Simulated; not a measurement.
NaBr, pressure series

The parent structure is NaBr in the rock salt structure (space group Fm-3m, No. 225; a = 6.0360 Å).

Cell and atoms are relaxed at each pressure.

The values are results of plane-wave PAW DFT at the PBE level (unnamed code 420 eV), scalar-relativistic without spin-orbit coupling, not measurements.

Computed cases, in order: pressure −2 GPa; pressure −1 GPa; 0 GPa (base); pressure 1.8 GPa; pressure 4.2 GPa; pressure 9 GPa; pressure 18 GPa; pressure 30 GPa; pressure 45 GPa; pressure 60 GPa.

Question: Between which two neighbouring cases does the gap turn between direct and indirect?

Answer: Between pressure 18 GPa (5.54 eV, direct at Γ) and pressure 30 GPa (5.90 eV, indirect, Γ → X). The whole series: pressure −2 GPa: 3.71 eV, direct at Γ; pressure −1 GPa: 3.91 eV, direct at Γ; 0 GPa (base): 4.07 eV, direct at Γ; pressure 1.8 GPa: 4.30 eV, direct at Γ; pressure 4.2 GPa: 4.55 eV, direct at Γ; pressure 9 GPa: 4.95 eV, direct at Γ; pressure 18 GPa: 5.54 eV, direct at Γ; pressure 30 GPa: 5.90 eV, indirect, Γ → X; pressure 45 GPa: 5.48 eV, indirect, Γ → X; pressure 60 GPa: 5.10 eV, indirect, Γ → X.

Load acts through the strain it causes; cell and atoms are relaxed under it. Whether these cells are dynamically stable was not tested. No other phases were tried under pressure.
